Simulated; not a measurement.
## Response to strain in Mg2Ge

Base system: Mg$_{2}$Ge in the anti-fluorite structure (space group Fm-3m, No. 225).

```
Mg2Ge
1.0
    0.00000     3.14325     3.14325
    3.14325     0.00000     3.14325
    3.14325     3.14325     0.00000
Mg Ge
2 1
Direct
  0.25000   0.25000   0.25000
  0.75000   0.75000   0.75000
  0.00000   0.00000   0.00000
```

Strains are applied to the cell and any free atomic positions relax.

Computed with LDA, no spin-orbit coupling.

Notes on the quantities. energy relative to the base: free energy F.

```json
[
 {"isotropic strain (%)": "-2.5", "energy relative to the base (meV/atom)": "22.1"},
 {"isotropic strain (%)": "-2", "energy relative to the base (meV/atom)": "13.9"},
 {"isotropic strain (%)": "-0.5", "energy relative to the base (meV/atom)": "0.8"},
 {"isotropic strain (%)": "0", "energy relative to the base (meV/atom)": "0.0"},
 {"isotropic strain (%)": "0.5", "energy relative to the base (meV/atom)": "0.8"},
 {"isotropic strain (%)": "1", "energy relative to the base (meV/atom)": "?"},
 {"isotropic strain (%)": "1.5", "energy relative to the base (meV/atom)": "7.0"},
 {"isotropic strain (%)": "2.5", "energy relative to the base (meV/atom)": "18.9"},
 {"isotropic strain (%)": "3", "energy relative to the base (meV/atom)": "26.8"}
]
```

### Question
Fit ΔE = Aε² + Bε³ (ε in %) to the rows shown and predict the withheld row.

### Answer
Least squares on the printed values gives A = 3.28 and B = -0.10 meV/atom (largest residual 0.0 meV/atom); this predicts 3.2 meV/atom, and the run gives 3.2 meV/atom, in agreement.

Stability against distortions was not tested. All final runs are without spin polarisation.
